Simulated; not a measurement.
Consider Na2Te in the anti-fluorite structure (space group Fm-3m, No. 225; a = 7.2460 Å). Axes: x, y, z lie along the cube axes.

Structures relaxed with PBEsol (PAW, spin-orbit coupling left out).

Base:

Simulated powder pattern, Cu Kα1, λ = 1.54056 Å (kinematic, ideal powder, no thermal factors, no anomalous dispersion; the 10 strongest lines at most, above 2 %, up to 2θ = 90°):

```json
[
 {"2θ (°)": "21.22", "I/Imax (%)": "100", "hkl": "(111)"},
 {"2θ (°)": "24.55", "I/Imax (%)": "19", "hkl": "(200)"},
 {"2θ (°)": "35.00", "I/Imax (%)": "81", "hkl": "(220)"},
 {"2θ (°)": "41.29", "I/Imax (%)": "52", "hkl": "(311)"},
 {"2θ (°)": "50.33", "I/Imax (%)": "14", "hkl": "(400)"},
 {"2θ (°)": "55.21", "I/Imax (%)": "22", "hkl": "(331)"},
 {"2θ (°)": "62.77", "I/Imax (%)": "28", "hkl": "(422)"},
 {"2θ (°)": "67.06", "I/Imax (%)": "16", "hkl": "(511)"},
 {"2θ (°)": "77.94", "I/Imax (%)": "16", "hkl": "(531)"},
 {"2θ (°)": "84.49", "I/Imax (%)": "12", "hkl": "(620)"}
]
```

Now apply this change: biaxial strain −1.00 %, plane normal [001], relaxed out of plane (Cartesian); in-plane vectors clamped, the third vector and the atoms free.

Problem. Predict the new powder pattern.

Solution. 
Simulated powder pattern, Cu Kα1, λ = 1.54056 Å (kinematic, ideal powder, no thermal factors, no anomalous dispersion; the 10 strongest lines at most, above 2 %, up to 2θ = 90°):

```json
[
 {"2θ (°)": "21.31", "I/Imax (%)": "100", "hkl": "(111)"},
 {"2θ (°)": "24.80", "I/Imax (%)": "12", "hkl": "(200)"},
 {"2θ (°)": "35.04", "I/Imax (%)": "55", "hkl": "(202)"},
 {"2θ (°)": "35.36", "I/Imax (%)": "27", "hkl": "(220)"},
 {"2θ (°)": "41.09", "I/Imax (%)": "18", "hkl": "(113)"},
 {"2θ (°)": "41.66", "I/Imax (%)": "34", "hkl": "(311)"},
 {"2θ (°)": "50.87", "I/Imax (%)": "9.1", "hkl": "(400)"},
 {"2θ (°)": "55.30", "I/Imax (%)": "15", "hkl": "(313)"},
 {"2θ (°)": "62.64", "I/Imax (%)": "9.5", "hkl": "(224)"},
 {"2θ (°)": "63.27", "I/Imax (%)": "18", "hkl": "(422)"}
]
```

The indices refer to the base's conventional cell; one index is shown for lines that coincide. The space group is now I4/mmm (No. 139).

Stability against distortions was not tested.
